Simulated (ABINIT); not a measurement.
ABINIT run on CaO (Fm-3m, 2 atoms in the cell): self-consistent single point.

Computed with PBEsol, norm-conserving pseudopotentials (PseudoDojo nc-sr-04 PBEsol standard) (plane waves; ABINIT).

```xyz
2
Lattice="0.0000 2.4050 2.4050 2.4050 0.0000 2.4050 2.4050 2.4050 0.0000" Properties=species:S:1:pos:R:3 pbc="T T T"
Ca     0.0000     0.0000     0.0000
O      2.4050     2.4050     2.4050
```

Reference input (self-consistent single point, DFT, PBE, plane waves, norm-conserving pseudopotentials (PseudoDojo nc-sr-05 PBE standard)): pseudos = [Ca.upf, O.upf]; ecut = 42 Ha; occopt = 3; tsmear = 0.05 eV; ngkpt = 12 12 12; nshiftk = 1; shiftk = 0 0 0; potentials = PseudoDojo nc-sr-05 PBE standard; nband = 13; kptopt = 1; nstep = 60; tolvrs = 1e-11. This run's input differs from it in these lines:

```diff
@@ -1,2 +1,2 @@
-# CaO, PseudoDojo nc-sr-05 PBE standard
+# CaO, PseudoDojo nc-sr-04 PBEsol standard
 pp_dirpath "./"
```

Its files differ too (potentials: PseudoDojo nc-sr-05 PBE standard → PseudoDojo nc-sr-04 PBEsol standard).

The program printed (abridged):

```
--- !BeginCycle
solver: {iscf: 7, nstep: 60, nline: 4, wfoptalg: 0, }
tolerances: {tolvrs: 1.00E-11, }
...

     iter   Etot(hartree)      deltaE(h)  residm     vres2
 ETOT  1  -55.123002436267    -5.512E+01 1.208E-01 7.204E+02
 ETOT  2  -54.913044868632     2.100E-01 1.079E-01 1.816E+03
 ETOT  3  -55.264190387601    -3.511E-01 1.456E-02 2.944E+01
 ETOT  4  -55.269681419482    -5.491E-03 6.996E-03 1.476E+00
 ETOT  5  -55.269707792065    -2.637E-05 3.531E-03 7.774E-01
   [... 2 lines left out ...]
 ETOT  8  -55.269864702683    -1.521E-08 1.531E-03 1.885E-06
 ETOT  9  -55.269864702730    -4.627E-11 1.277E-03 6.032E-07
 ETOT 10  -55.269864702860    -1.299E-10 1.084E-03 4.765E-09
 ETOT 11  -55.269864702863    -3.595E-12 7.137E-04 5.095E-12
 At SCF step   11       vres2   =  5.10E-12 < tolvrs=  1.00E-11 =>converged.

 Cartesian components of stress tensor (hartree/bohr^3)
  sigma(1 1)=  1.09280859E-04  sigma(3 2)=  0.00000000E+00
  sigma(2 2)=  1.09280859E-04  sigma(3 1)=  0.00000000E+00
  sigma(3 3)=  1.09280859E-04  sigma(2 1)=  0.00000000E+00

 ----iterations are completed or convergence reached----

 reduced coordinates (array xred) for    2 atoms
       0.000000000000      0.000000000000      0.000000000000
       0.500000000000      0.500000000000      0.500000000000
 cartesian forces (eV/Angstrom) at end:
    1     -0.00000000000000    -0.00000000000000    -0.00000000000000
    2     -0.00000000000000    -0.00000000000000    -0.00000000000000
 frms,max,avg= 0.0000000E+00 0.0000000E+00   0.000E+00  0.000E+00  0.000E+00 e/A
   [... lines left out ...]
 Fermi (or HOMO) energy (eV) =   6.52203   Average Vxc (eV)= -10.81974
   [... lines left out ...]
total_energy        : -5.52698647028632E+01
total_energy_eV     : -1.50396950431988E+03
band_energy         : -5.29313102398331E+00
...

-Cartesian components of stress tensor (GPa)         [Pressure= -3.2152E+00 GPa]
- sigma(1 1)=  3.21515333E+00  sigma(3 2)=  0.00000000E+00
- sigma(2 2)=  3.21515333E+00  sigma(3 1)=  0.00000000E+00
- sigma(3 3)=  3.21515333E+00  sigma(2 1)=  0.00000000E+00

 Calculation completed.
```

The run converged in 11 iterations. Against the reference run the pressure goes from 1.07 to -3.22 GPa and the gap on the mesh goes from 3.662 to 3.562 eV.

The starting cell has typed, rounded lattice constants, without a prior relaxation at this level. With a pressure of about -3 GPa the cell is away from its equilibrium volume at this level.

Cost on one core of a shared machine: roughly 2 min.
